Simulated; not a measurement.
**LiF, response to strain**

The parent structure is LiF in the rock salt structure (space group Fm-3m, No. 225; a = 4.0680 Å). Axes: x, y, z lie along the cube axes.

Strains are applied to the cell and any free atomic positions relax; under biaxial strain the out-of-plane vector relaxes too.

Method: PBE/PAW, no spin-orbit coupling.

```csv
variant,out-of-plane strain,electron mass
base,–,0.86 mₑ (at Γ)
"biaxial strain −3.00 %, plane normal [001], relaxed out of plane",+2.88 %,0.88 mₑ (at Γ)
"biaxial strain −2.50 %, plane normal [001], relaxed out of plane",+2.36 %,0.88 mₑ (at Γ)
"biaxial strain −1.00 %, plane normal [001], relaxed out of plane",+0.89 %,0.87 mₑ (at Γ)
"biaxial strain −0.50 %, plane normal [001], relaxed out of plane",+0.43 %,0.87 mₑ (at Γ)
"biaxial strain +1.00 %, plane normal [001], relaxed out of plane",-0.83 %,0.86 mₑ (at Γ)
"biaxial strain +1.50 %, plane normal [001], relaxed out of plane",-1.22 %,0.85 mₑ (at Γ)
"biaxial strain +2.00 %, plane normal [001], relaxed out of plane",-1.60 %,0.85 mₑ (at Γ)
"biaxial strain +2.50 %, plane normal [001], relaxed out of plane",-1.97 %,0.85 mₑ (at Γ)
"biaxial strain +3.00 %, plane normal [001], relaxed out of plane",-2.33 %,0.84 mₑ (at Γ)
```

The levels and masses belong to the bands next to the band gap. Masses are band curvatures over ±0.01 Å⁻¹ around the edge. No phonon test of stability was made.
